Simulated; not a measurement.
The starting structures come from a database of crystals and need not be the phases stable at ambient conditions.

**Evanescent states of TlBiTe$_{2}$ (R-3m, not sure to be the ambient phase, 4 atoms a cell, 34.3 Å³ an atom) along the normal of (110)**

The numbers are results of PBEsol (plane waves, PAW), not measurements.

The gap is the functional's own. No spin-orbit coupling. Mid-gap values are interpolated on the energy grid.

Energies count from the valence-band top; κ is the least over a 4×4 mesh across the current.

```json
[
 {"E (eV)": "0.03", "κ (1/Å)": "0.023", "where": "Γ"},
 {"E (eV)": "0.07", "κ (1/Å)": "0.039", "where": "Γ"},
 {"E (eV)": "0.12", "κ (1/Å)": "0.049", "where": "Γ"},
 {"E (eV)": "0.17", "κ (1/Å)": "0.044", "where": "Γ"},
 {"E (eV)": "0.23", "κ (1/Å)": "0.032", "where": "Γ"}
]
```

Q: How thick must the barrier be to attenuate the transmission by 10^6 when the electrodes' Fermi level lies at 0.12 eV, and what attenuation does that film give at 0.07 eV?

A: d = 6 ln 10 / (2 × 0.049) = 141.0 Å. At 0.07 eV it gives 6 × 0.039/0.049 = 4.8 decades.
